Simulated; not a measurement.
```xyz
24
Lattice="4.0642 0.0000 0.0000 0.0000 5.7418 0.0000 0.0000 0.0000 24.1307" Properties=species:S:1:pos:R:3 pbc="T T T"
Ga     0.0000     0.0738     0.0191
P      2.0321     1.4425    -0.0102
Ga     2.0321     2.9447     1.8714
P      0.0000     4.3134     1.9008
Ga     0.0000    -0.0193     3.8454
As     2.0321     1.4367     3.8628
Ga     2.0321     2.8589     5.9027
As     0.0000     4.3009     5.8932
Ga     0.0000    -0.0083     7.9276
As     2.0321     1.4276     7.9349
Ga     2.0321     2.8639     9.9654
As     0.0000     4.2990     9.9609
Ga     0.0000    -0.0074    11.9932
As     2.0321     1.4278    11.9963
Ga     2.0321     2.8635    14.0281
As     0.0000     4.2987    14.0250
Ga     0.0000    -0.0070    16.0558
As     2.0321     1.4281    16.0603
Ga     2.0321     2.8626    18.0937
As     0.0000     4.2985    18.0863
Ga     0.0000    -0.0119    20.1185
As     2.0321     1.4300    20.1280
Ga     2.0321     2.8516    22.1758
As     0.0000     4.3076    22.1585
```

The numbers are results of PBE (plane waves to 420 eV, PAW), not measurements. No spin–orbit coupling; PBE gaps are too small against experiment. Its k-point mesh 8×6×2, Fermi–Dirac width 0.01 eV.

Task: This cell holds two materials in layers. Name them, and give its gap.

Result: A (110) superlattice of 2 layers of GaP and 10 of GaAs (both in the zinc blende type), in-plane lattice that of GaAs; the cell holds Ga12P2As10; the substrate's cell, relaxed on its own mesh, departs from cubic by 0.1 %.
- strain of bulk GaP held on this lattice, in plane and along the normal: +4.38 and +4.28 %, then -1.70 %
- PBE gap of the superlattice over the mesh and listed points off it: 0.26 eV
